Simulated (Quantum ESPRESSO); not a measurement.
```
CELL_PARAMETERS angstrom
      0.00000     2.35705     2.35705
      2.35705     0.00000     2.35705
      2.35705     2.35705     0.00000
ATOMIC_POSITIONS crystal
  Zr 0.01061 0.01061 0.98939
  C  0.50000 0.50000 0.50000
```

Computed with PBE, PseudoDojo standard norm-conserving (PBE) pseudopotentials (plane waves; Quantum ESPRESSO).

The set-up and first iterations of a Quantum ESPRESSO log for ZrC (I4mm, 2 atoms in the cell):

```
     Message from routine setup:
     using ibrav=0 with symmetry is DISCOURAGED, use correct ibrav instead
     G-vector sticks info
     --------------------
     sticks:   dense  smooth     PW     G-vecs:    dense   smooth      PW
     Sum         931     931    283                18763    18763    3119

     bravais-lattice index     =            0
     lattice parameter (alat)  =       6.2992  a.u.
     unit-cell volume          =     176.7392 (a.u.)^3
     number of atoms/cell      =            2
     number of atomic types    =            2
     number of electrons       =        16.00
     number of Kohn-Sham states=           12
     kinetic-energy cutoff     =      85.0000  Ry
     charge density cutoff     =     340.0000  Ry
     scf convergence threshold =      1.0E-10
     mixing beta               =       0.7000
     number of iterations used =            8  plain     mixing
     Exchange-correlation= PBE
   [... lines left out ...]
               a(2) = (   0.707107   0.000000   0.707107 )
               a(3) = (   0.707107   0.707107   0.000000 )

     reciprocal axes: (cart. coord. in units 2 pi/alat)
               b(1) = ( -0.707107  0.707107  0.707107 )
               b(2) = (  0.707107 -0.707107  0.707107 )
               b(3) = (  0.707107  0.707107 -0.707107 )

     ./Zr.upf
     Pseudo is Norm-conserving + core correction, Zval = 12.0
     Using radial grid of 1622 points,  6 beta functions with:

     ./C.upf
     Pseudo is Norm-conserving + core correction, Zval =  4.0
     Using radial grid of 1248 points,  4 beta functions with:

     atomic species   valence    mass     pseudopotential
     Zr               12.00    91.22400     Zr( 1.00)
     C                 4.00    12.01100     C ( 1.00)

      8 Sym. Ops. (no inversion) found

   Cartesian axes

     site n.     atom                  positions (alat units)
         1        Zr     tau(   1) = (   0.0000000   0.0000000   0.0149991  )
         2        C      tau(   2) = (   0.7071068   0.7071068   0.7071068  )

     number of k points=   196  Methfessel-Paxton smearing, width (Ry)=  0.0007

     Number of k-points >= 100: set verbosity='high' to print them.

     Dense  grid:    18763 G-vectors     FFT dimensions: (  40,  40,  40)

     Initial potential from superposition of free atoms

     starting charge      15.9976, renormalised to      16.0000
     Self-consistent Calculation

     iteration #  1     ecut=    85.00 Ry     beta= 0.70

     total energy              =    -113.08390946 Ry
     estimated scf accuracy    <       0.62191360 Ry

     iteration #  2     ecut=    85.00 Ry     beta= 0.70

     total energy              =    -113.20469942 Ry
     estimated scf accuracy    <       1.30656365 Ry

     iteration #  3     ecut=    85.00 Ry     beta= 0.70
     Minimization algorithm failed to find Fermi energy: reverting to bisection
     Possible cause: smearing is larger than the electronic band-gap.

     total energy              =    -113.40984723 Ry
     estimated scf accuracy    <       0.01155600 Ry
```

**Question.** How does the run end?

**Answer.** The run ended unconverged after 100 iterations. It gives no final result for the task that was set. Warnings to mind: WARNING: integrated charge=    15.99808758, expected=    16.00000000; WARNING: integrated charge=    15.99750251, expected=    16.00000000; WARNING: integrated charge=    15.99945767, expected=    16.00000000. The log goes on:

```
   [... 95 blocks of this kind left out ...]

     iteration # 99     ecut=    85.00 Ry     beta= 0.70
     Minimization algorithm failed to find Fermi energy: reverting to bisection
     Possible cause: smearing is larger than the electronic band-gap.

     WARNING: integrated charge=    15.99966500, expected=    16.00000000

     total energy              =    -113.41547568 Ry
     estimated scf accuracy    <          3.1E-09 Ry

     iteration #100     ecut=    85.00 Ry     beta= 0.70

     WARNING: integrated charge=    15.99964898, expected=    16.00000000

     total energy              =    -113.41829902 Ry
     estimated scf accuracy    <       0.00000013 Ry
     End of self-consistent calculation

     convergence NOT achieved after 100 iterations: stopping

   JOB DONE.
```

The starting cell has typed, rounded lattice constants, without a prior relaxation at this level. Its lattice was rescaled by up to half a per cent. One atom was moved a little off its site on purpose.

The run was DFT, PBE, plane waves, PseudoDojo standard norm-conserving (PBE) pseudopotentials. Main settings of its input:

- ecutwfc: 85 Ry
- occupations: smearing
- smearing: mp
- degauss: 0.000734986 Ry
- potentials: {Zr: Zr.upf, C: C.upf}
- K_POINTS: automatic 13 13 13 0 0 0
- conv_thr: 1e-10 Ry
